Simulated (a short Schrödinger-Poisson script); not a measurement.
Solved with a short Schrödinger-Poisson script written for these runs: one-band effective-mass equation with BenDaniel-Duke matching, electrons, heavy and light holes apart, hard walls at the outer ends, one valence edge for both holes (no strain splitting), no charge, excitons, band mixing or non-parabolicity; under a field the levels are quasi-bound states of a box, listed while three quarters of their weight lies within 4 nm of the wells.

Stack: single In0.25Ga0.75N/GaN quantum well.

From the first side: 12 nm GaN; 2 nm In0.25Ga0.75N, built-in field 3400 kV/cm; 12 nm GaN.

The device is made up for the run: typed textbook-type constants, with dimensions and the other settings drawn at random. In0.25Ga0.75N: direct gap (eV) 2.493, conduction-band edge (eV) 0, electron mass (mₑ) 0.1675, heavy-hole mass 1.7, light-hole mass 0.3. GaN: direct gap (eV) 3.43, conduction-band edge (eV) 0.656, electron mass (mₑ) 0.2, heavy-hole mass 1.9, light-hole mass 0.33.

The valence-band edge of each layer lies one gap below its conduction-band edge. The electron's potential energy rises along the stack by the applied field and, inside the well alone, by the built-in field (unscreened; none in the barriers). Mesh 0.03 nm at interfaces.

Give the shift of e1-hh1 at 210 kV/cm (meV); the e1-hh1 transition at zero applied field (eV); the squared e1-hh1 overlap at zero applied field.

shift of e1-hh1 at 210 kV/cm (meV): -29.2; e1-hh1 transition at zero applied field (eV): 2.486; squared e1-hh1 overlap at zero applied field: 0.19. Excitons, screening of the built-in field, fields in the barriers and alloy fluctuations are left out, and strain enters only through the typed gaps and offsets, so measured lines lie elsewhere.
